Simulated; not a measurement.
Take TiS$_{3}$ (space group P2_1/m, No. 11; layered, stacked along the Cartesian z axis) as the base.

```yaml
crystal:
  lattice:
    - [4.90313, 0.00000, 0.00000]
    - [0.00000, 3.37269, 0.00000]
    - [-1.08957, 0.00000, 8.61293]
  atoms:
    - { symbol: Ti, position: [0.28422, 0.75000, 0.65514] }
    - { symbol: Ti, position: [0.71578, 0.25000, 0.34486] }
    - { symbol: S, position: [0.88173, 0.75000, 0.16879] }
    - { symbol: S, position: [0.11827, 0.25000, 0.83121] }
    - { symbol: S, position: [0.23791, 0.25000, 0.44836] }
    - { symbol: S, position: [0.76209, 0.75000, 0.55164] }
    - { symbol: S, position: [0.53539, 0.25000, 0.82513] }
    - { symbol: S, position: [0.46461, 0.75000, 0.17487] }
```

Levels (PAW): PBE-D3(BJ) (420 eV, without spin-orbit coupling); HSE06 (420 eV, without spin-orbit coupling).

The geometry is relaxed with PBE-D3(BJ).

PBE-D3(BJ) lowest conduction level above the VBM at special points: B 0.23 eV; Γ 0.38 eV; A 0.51 eV

### Question
Predict the lowest conduction level above the VBM at special points from HSE06.

### Answer
The lowest conduction level above the VBM at special points becomes B 1.11 eV; Γ 1.24 eV; A 1.37 eV (PBE-D3(BJ): B 0.23 eV; Γ 0.38 eV; A 0.51 eV).

Single points use the geometry relaxed with PBE-D3(BJ). The hybrid gap comes from the SCF mesh plus the semilocal run's edge points and a few special points and is an upper bound. The levels and masses belong to the bands next to the band gap. Whether these cells are dynamically stable was not tested. The final runs are not spin-polarised.
